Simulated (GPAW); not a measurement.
How far to go with shifted k-point meshes: ZnSe (R3m, 2 atoms in the cell)

```xyz
2
Lattice="0.0000 2.8208 2.8208 2.8208 0.0000 2.8208 2.8208 2.8208 0.0000" Properties=species:S:1:pos:R:3 pbc="T T T"
Zn     0.0289     0.0289     0.0289
Se     1.4104     1.4104     1.4104
```

Method: LDA (Perdew-Wang 92), GPAW PAW datasets LDA (gpaw-data 1.0.1) (plane waves; GPAW).

Base settings: mode = pw; ecut = 850 eV; xc = LDA; kpts = 3 3 3; mesh shift (steps) = 0 0 0; occupations.name = fermi-dirac; occupations.width = 0.01 eV; nbands = -8; convergence.bands = -6; symmetry.symmorphic = false.

In this ladder: kpts_shift = 0.5 0.5 0.5.

Only quantities that move along the ladder and can be compared are tabulated.

The count of work is k-points × plane waves × bands × iterations; it is no time. Core times come from one kind of shared machine, to one figure; runs under 30 s give none.

The starting cell has typed, rounded lattice constants, without a prior relaxation at this level. Its lattice was rescaled by up to half a per cent. One atom was moved a little off its site on purpose.

Steps (kpts): 2 2 2; 3 3 3; 4 4 4; 5 5 5; 6 6 6; 7 7 7; 8 8 8; 10 10 10; 12 12 12; 14 14 14; 16 16 16.

### Question
What is the coarsest kpts that holds the free energy within 0.5 meV/atom of the last step, with all finer ones?

### Answer
4 4 4, at 0.023 of the last step's count of work; the step before is off by 0.67 meV/atom.

### Question
What is the coarsest kpts that holds the pressure within 0.2 GPa of the last step, with all finer ones?

### Answer
3 3 3, at 0.013 of the last step's count of work; the step before is off by 0.39 GPa.

### Question
What is the coarsest kpts that holds the forces within 0.005 eV/Å of the last step, with all finer ones?

### Answer
6 6 6, at 0.055 of the last step's count of work and about 0.07 of the last step's time; the step before is off by 0.007 eV/Å.

```csv
kpts,free energy less the last step's (meV/atom),pressure (GPa),largest difference of a force vector from the last step's (eV/Å),count of work / last,core time / last (rough)
2 2 2,27.74,-2.38,0.518,0.0058,–
3 3 3,0.67,-2.70,0.101,0.013,–
4 4 4,-0.34,-2.75,0.027,0.023,–
5 5 5,-0.15,-2.74,0.007,0.041,0.06
6 6 6,-0.04,-2.74,0.003,0.055,0.07
7 7 7,-0.01,-2.77,0.000,0.11,0.07
8 8 8,0.00,-2.75,0.000,0.15,0.2
10 10 10,0.00,-2.75,0.000,0.27,0.3
12 12 12,0.00,-2.77,0.001,0.39,0.4
14 14 14,0.00,-2.77,0.000,0.69,0.7
16 16 16,0.00,-2.77,0.000,1.0,1
```
